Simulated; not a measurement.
Structure of amorphous Zr30O60 (periodic cell):

```
ZrO2
1.0
   10.81098    -0.18170     0.23357
   -0.18170    10.49047    -0.21415
    0.23357    -0.21415    10.48746
Zr O
30 60
Direct
  0.23172   0.44518   0.41632
  0.96007   0.22435   0.57474
  0.52853   0.99038   0.50077
  0.53126   0.66901   0.57613
  0.35866   0.16710   0.28422
  0.85135   0.91846   0.49781
  0.80810   0.50487   0.75985
  0.87437   0.46305   0.09295
  0.76214   0.45952   0.44072
  0.99505   0.71195   0.27344
  0.34303   0.71726   0.34169
  0.03874   0.21419   0.27108
  0.05640   0.67286   0.58025
  0.75718   0.82874   0.77295
  0.59854   0.37427   0.03623
  0.19357   0.94682   0.10751
  0.68137   0.68918   0.23441
  0.16615   0.96635   0.45402
  0.77172   0.17845   0.81738
  0.04381   0.73740   0.93530
  0.11401   0.13725   0.88532
  0.48749   0.05750   0.82053
  0.20134   0.42416   0.77556
  0.24448   0.89525   0.73155
  0.49951   0.32739   0.57499
  0.71786   0.17343   0.28990
  0.30077   0.41555   0.08211
  0.85824   0.98077   0.06755
  0.40149   0.68214   0.93445
  0.54569   0.94041   0.12375
  0.67672   0.00170   0.82401
  0.71213   0.03043   0.43704
  0.30422   0.54837   0.23980
  0.87070   0.28626   0.39959
  0.20962   0.82794   0.27432
  0.15096   0.02073   0.64705
  0.85389   0.55344   0.28150
  0.24797   0.54467   0.92856
  0.10428   0.59993   0.38928
  0.02002   0.82338   0.44562
  0.71624   0.84524   0.12260
  0.72006   0.33284   0.17448
  0.30446   0.06941   0.85266
  0.10277   0.29701   0.45037
  0.66464   0.83359   0.59608
  0.18147   0.07617   0.28956
  0.58532   0.22801   0.88911
  0.49170   0.87973   0.94682
  0.90574   0.11746   0.92580
  0.24855   0.78215   0.99860
  0.88595   0.09150   0.22788
  0.11469   0.93565   0.90133
  0.46597   0.50846   0.00281
  0.37653   0.31351   0.43129
  0.49297   0.75851   0.19953
  0.22264   0.31379   0.23810
  0.00985   0.86010   0.13332
  0.90083   0.80130   0.64866
  0.85693   0.07503   0.65986
  0.35940   0.37201   0.70294
  0.82548   0.79258   0.33333
  0.48546   0.80630   0.44321
  0.44418   0.29684   0.13188
  0.63470   0.30790   0.42530
  0.99143   0.06401   0.45224
  0.69508   0.65251   0.79842
  0.15363   0.50620   0.60687
  0.53544   0.15216   0.63803
  0.23237   0.80110   0.53755
  0.88243   0.54237   0.57280
  0.00337   0.61656   0.09117
  0.81266   0.31555   0.67794
  0.77944   0.38185   0.92293
  0.63658   0.60149   0.40168
  0.69489   0.55820   0.09326
  0.95828   0.56913   0.84272
  0.68767   0.07715   0.09795
  0.88214   0.83261   0.91895
  0.21034   0.30348   0.94081
  0.06860   0.26902   0.73985
  0.37865   0.58263   0.48042
  0.13114   0.73107   0.75406
  0.37000   0.02589   0.13212
  0.61696   0.48535   0.61116
  0.42683   0.68077   0.74985
  0.09892   0.11138   0.07765
  0.98909   0.34288   0.14714
  0.35141   0.04088   0.44436
  0.43297   0.93282   0.67799
  0.53820   0.07895   0.29944
```

Methods: PBE, scalar-relativistic without spin-orbit coupling; r2SCAN, scalar-relativistic without spin-orbit coupling; HSE06, scalar-relativistic without spin-orbit coupling. Neutral PBE cell, which sets geometry, pressure and energy: sampling: a 2×2×2 Γ-centred mesh; Fermi-Dirac width 0.02 eV; no spin polarisation. Exact exchange is cut at the faces of this 10 Å cell, which leaves hybrid gaps a finite-size error.

Preparation: random packing, a CHGNet melt and quench, and a DFT relaxation. O atoms were pushed apart during the dynamics, to hinder bonds among them. The hot cell started wider than the set density and was brought back towards it in steps. It is the lowest in DFT energy of 4 quenches. It is a model cell: composition and starting density were chosen by hand, and all elements were melted together. No dispersion term was used. A short ab initio anneal came between quench and relaxation. The quench was far faster than any real one, so the model tends to hold more defects than a real film. A cell of this size samples the disorder only roughly. The volume was held where the preparation left it and the shape relaxed.

**Question.** Give the pressure, the energy against reference phases and the spacing of the highest filled and lowest empty levels.

**Answer.** 
```yaml
Pressure on a 2×2×2 Γ-centred mesh: -38.6 kbar
Largest force and stress component on that mesh (the relaxation ran on the zone centre alone): 0.04 eV/Å and 3.9 GPa
Energy relative to monoclinic ZrO2 (lowest mix at this level among the phases computed, not always the ambient ones): 0.150 eV/atom
Level gap on a 2×2×2 Γ-centred mesh (PBE): 3.59 eV
Level gap at the zone centre (PBE): 3.64 eV
Level gap at the zone centre (r2SCAN): 4.11 eV
Level gap at the zone centre (HSE06): 5.20 eV
Distance between the nearest levels spread over more than a fifth of the atoms or a third of the atoms of their main element (six at least) (PBE, zone centre): 3.70 eV
```

**Question.** At PBE and the zone centre, how localised are the states just below and above the Fermi level (participation number: the atoms over which a state spreads)?

**Answer.** The highest filled state is spread over 9.9 atoms' worth, largest on O52, with weights by element (charge in smoothed Voronoi cells) O 0.95, Zr 0.05. The lowest empty state is spread over 40.0 atoms' worth, largest on Zr4, with weights by element (charge in smoothed Voronoi cells) Zr 0.67, O 0.33.

At PBE the levels at the filled edge of the gap are localised (band-tail or defect states).

Bonds are counted up to Zr-Zr 3.41 Å, Zr-O 2.66 Å, O-O 1.58 Å. Two cations that share two anions don't count as bonded, nor two that share one unless they lie closer than Zr-Zr 3.32 Å.

Added carriers, by PBE, scalar-relativistic without spin-orbit coupling on the zone centre alone. Charged cells keep the cell fixed and stand in a uniform background, with no image correction, at a width of 0.01 eV; where the count is odd the moment is locked at 1 μB, unless the neutral cell bore moments. Each starts from the undistorted neutral geometry alone. PBE's self-interaction favours spread-out carriers, so it can miss traps that a hybrid finds.

**Question.** What happens at PBE when the cell takes an extra electron and the atoms relax?

**Answer.** Relaxation lowers the charged cell by 0.19 eV. The largest moves are O66 0.44 Å, O76 0.39 Å, Zr7 0.26 Å, Zr4 0.18 Å. The level that holds the added charge spreads over 7.3 atoms' worth, most on Zr7 (weight 0.27): a partly localised carrier. Bonds formed: Zr4-O66. Made neutral again at that geometry, the cell lies +0.60 eV from the neutral start.

**Question.** What happens at PBE when the cell takes a hole and the atoms relax?

**Answer.** Relaxation lowers the charged cell by 0.10 eV. The largest moves are O78 0.11 Å, O41 0.09 Å, Zr20 0.09 Å, O50 0.08 Å. The level that was emptied spreads over 5.9 atoms' worth, most on O52 (weight 0.34): a localised (trapped) carrier, which neighbours of that atom can share. No bond crosses its cut-off with a change of over 0.15 Å (metal-metal contacts aside). Made neutral again at that geometry, the cell lies +0.36 eV from the neutral start.
